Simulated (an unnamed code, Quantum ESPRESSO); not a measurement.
An unnamed-code input for a self-consistent single point of BaZrO3 (Pm-3m, 5 atoms in the cell) (DFT, PBEsol, plane waves, PAW files made with PBE):

Unnamed-code input:
```yaml
crystal:
  lattice:
    - [4.212390, 0.000000, 0.000000]
    - [0.000000, 4.212390, 0.000000]
    - [0.000000, 0.000000, 4.212390]
  atoms:
    - { symbol: Ba, position: [0.000000, 0.000000, 0.000000] }
    - { symbol: Zr, position: [0.500000, 0.500000, 0.500000] }
    - { symbol: O, position: [0.500000, 0.000000, 0.500000] }
    - { symbol: O, position: [0.000000, 0.500000, 0.500000] }
    - { symbol: O, position: [0.500000, 0.500000, 0.000000] }
kpoints:
  mp_grid:
    grid: [8, 8, 8]
hamiltonian:
  xc: pbesol
  pseudopotentials:
    paw: { folder: ./paw }
    kind: paw
scf:
  occupations:
    method: fermi_dirac
    width: 0.05
output:
  forces: true
  eigenvalues: true
  stress: true
```

Problem. Give the Quantum ESPRESSO input for the same structure, mesh, smearing and functional.

Solution. This is the input that was run; spellings and numerical settings could be chosen otherwise.

```fortran
&control
  calculation = 'scf'
  prefix = 'bazro3'
  outdir = './tmp/'
  pseudo_dir = './'
  verbosity = 'high'
  tprnfor = .true.
  tstress = .true.
/
&system
  ibrav = 0
  nat = 5
  ntyp = 3
  ecutwfc = 85
  occupations = 'smearing'
  smearing = 'fermi-dirac'
  degauss = 0.0036749
/
&electrons
  conv_thr = 1.0d-10
/
ATOMIC_SPECIES
Ba   137.3270  Ba.upf
Zr    91.2240  Zr.upf
O     15.9990  O.upf
ATOMIC_POSITIONS crystal
Ba    0.00000000    0.00000000    0.00000000
Zr    0.50000000    0.50000000    0.50000000
O     0.50000000    0.00000000    0.50000000
O     0.00000000    0.50000000    0.50000000
O     0.50000000    0.50000000    0.00000000
K_POINTS automatic
8 8 8  0 0 0
CELL_PARAMETERS angstrom
   4.21239000     0.00000000     0.00000000
   0.00000000     4.21239000     0.00000000
   0.00000000     0.00000000     4.21239000
```

Basis settings and potentials, where a program has them, do not carry over. This input uses DFT, PBEsol, plane waves, PseudoDojo standard norm-conserving (PBESOL) pseudopotentials. Both were run: pressure -3.83 GPa in the unnamed code and -3.75 in Quantum ESPRESSO; gap on the mesh 3.131 eV in the unnamed code and 3.130 in Quantum ESPRESSO. The unnamed code's pressure is the one without its finite-basis correction.

On Quantum ESPRESSO: the starting cell comes from a database of computed structures (which also holds hypothetical and non-ambient phases and stackings), without a prior relaxation at this level. With a pressure of about -4 GPa the cell is away from its equilibrium volume at this level.

On the unnamed code: the starting cell comes from a database of computed structures (which also holds hypothetical and non-ambient phases and stackings), without a prior relaxation at this level. With a pressure of about -4 GPa the cell is away from its equilibrium volume at this level.
